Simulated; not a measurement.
The reference is an 8-atom supercell of Ge in the diamond structure (space group Fd-3m, No. 227) at its relaxed geometry.

```xyz
8
Lattice="-5.7622 0.0000 0.0000 0.0000 0.0000 5.7622 0.0000 5.7622 0.0000" Properties=species:S:1:pos:R:3 pbc="T T T"
Ge    -2.8811     2.8811     2.8811
Ge     0.0000     5.7622     2.8811
Ge     0.0000     2.8811     5.7622
Ge    -2.8811     5.7622     5.7622
Ge    -1.4406     4.3217     4.3217
Ge    -4.3217     1.4406     4.3217
Ge    -4.3217     4.3217     1.4406
Ge    -1.4406     1.4406     1.4406
```

Method: PBE, no spin-orbit coupling, earlier PAW set.

Before the change:

| Quantity | Value |
|---|---|
| Mean distance from the defect site to its nearest host atoms | 250 pm |
| Pressure | 0.0 GPa |

One thing is altered: one Ge atom is removed, atoms relaxed at fixed cell, starting from a slightly rattled geometry.

### Question
Estimate the effect on the mean distance from the defect site to its nearest host atoms.

### Answer
The mean distance from the defect site to its nearest host atoms goes up by 26.8 pm to 276 pm.

### Question
What happens to the pressure?

### Answer
The pressure goes from zero to -0.8 GPa.

The cell is small, so the values are those of an ordered compound at a high defect concentration; dilute-limit values will differ. The defect cell is not spin-polarised.
